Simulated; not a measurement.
Ta, response to strain

Consider Ta in the bcc (W type) structure (space group Im-3m, No. 229; relaxed with 0.1 eV smearing).

```
Ta
1.0
   -1.66023     1.66023     1.66023
    1.66023    -1.66023     1.66023
    1.66023     1.66023    -1.66023
Ta
1
Cartesian
  0.00000   0.00000   0.00000
```

Cartesian axes are those of the cell as printed.

Strains are applied to the cell and any free atomic positions relax.

All numbers come from PBE/PAW, no SOC.

Notes on the quantities. pressure: mean of the normal stresses, compression positive; energy relative to the base: free energy F.

| case | pressure | energy relative to the base | volume per atom |
|---|---|---|---|
| base | 0.0 GPa | 0 meV/atom | 18.30 Å³ |
| uniaxial strain ε_zz = −3.00 % | 6.3 GPa | +14 meV/atom | 17.76 Å³ |
| uniaxial strain ε_zz = −2.50 % | 5.2 GPa | +9.9 meV/atom | 17.85 Å³ |
| uniaxial strain ε_zz = −2.00 % | 4.1 GPa | +6.2 meV/atom | 17.94 Å³ |
| uniaxial strain ε_zz = −1.00 % | 2.0 GPa | … | 18.12 Å³ |
| uniaxial strain ε_zz = −0.50 % | 1.0 GPa | … | 18.21 Å³ |
| uniaxial strain ε_zz = +1.50 % | -2.8 GPa | +3.3 meV/atom | 18.58 Å³ |
| uniaxial strain ε_zz = +2.00 % | -3.7 GPa | +5.8 meV/atom | 18.67 Å³ |
| uniaxial strain ε_zz = +2.50 % | -4.5 GPa | +8.9 meV/atom | 18.76 Å³ |
| uniaxial strain ε_zz = +3.00 % | -5.4 GPa | +13 meV/atom | 18.85 Å³ |

### Question
Some entries are withheld; estimate them.

### Answer

- uniaxial strain ε_zz = −1.00 %, energy relative to the base: +1.5 meV/atom
- uniaxial strain ε_zz = −0.50 %, energy relative to the base: +0.4 meV/atom

No phonon test of stability was made. All final runs are without spin polarisation.
